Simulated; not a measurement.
## What x(Y) = 0.5, 2 atoms, Pm-3m does to Nb

The reference is Nb in the bcc (W type) structure (space group Im-3m, No. 229; a = 3.2713 Å).

The other end (x = 1) is Y in the bcc (W type) structure (space group Im-3m, No. 229; the high-temperature phase of Y, which is hcp at ambient conditions): 31.37 Å³/atom, gap zero.

The change: Y replaces 50.0 % of the Nb, ordered in a cell of 2 atoms (starting symmetry Pm-3m) and fully relaxed.

All numbers come from PBEsol, scalar-relativistic without spin-orbit coupling. Γ-centred 13×13×13 mesh, Fermi–Dirac width 0.05 eV, for the changed cell.

* **Volume per atom**: 22.40 Å³ (base 17.50 Å³)
* **Density**: 6.74 g/cm³ (base 8.81 g/cm³)
* **Band gap**: zero (base zero)
* **Mixing energy**: +0.52 eV/atom (to 0.01 eV only: unlike meshes or grids) (against bcc Y, not the ambient hcp phase)
* **Deviation of the volume from the linear (Vegard-type) interpolation**: -8.3 %

These are small ordered cells, not random alloys; other orderings at the same x differ. Stability against distortions was not tested. The final runs are not spin-polarised.
